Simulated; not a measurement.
LaAlO3: response to strain

Take LaAlO3 (space group R-3c, No. 167; a = 5.412 Å, c = 13.193 Å (hexagonal axes)) as the base. Axes: x lies along a and z along c of the hexagonal cell.

Strains are applied to the cell and any free atomic positions relax; under biaxial strain the out-of-plane vector relaxes too.

Calculations: Kohn–Sham DFT with the PBE functional, run with PAW and 420 eV plane waves, spin-orbit coupling left out, earlier PAW set.

Candidates:
(a) strain tensor (xx, yy, zz, yz, xz, xy) = (−2.56, +0.03, +0.38, −1.06, +0.57, +1.22) %
(b) biaxial strain −0.81 %, plane normal [001], relaxed out of plane
(c) isotropic strain +1.09 %
(d) uniaxial strain ε_xx = +2.33 %
(e) biaxial strain +2.65 %, plane normal [001], relaxed out of plane

Before the change:

Band gap: 4.02 eV

### Question
Order them by band gap, highest first.

### Answer
(c) isotropic strain +1.09 % (4.05 eV), (e) biaxial strain +2.65 %, plane normal [001], relaxed out of plane (4.01 eV), (b) biaxial strain −0.81 %, plane normal [001], relaxed out of plane (3.97 eV), (a) strain tensor (xx, yy, zz, yz, xz, xy) = (−2.56, +0.03, +0.38, −1.06, +0.57, +1.22) % (3.88 eV), (d) uniaxial strain ε_xx = +2.33 % (3.84 eV)

Stability against distortions was not tested.
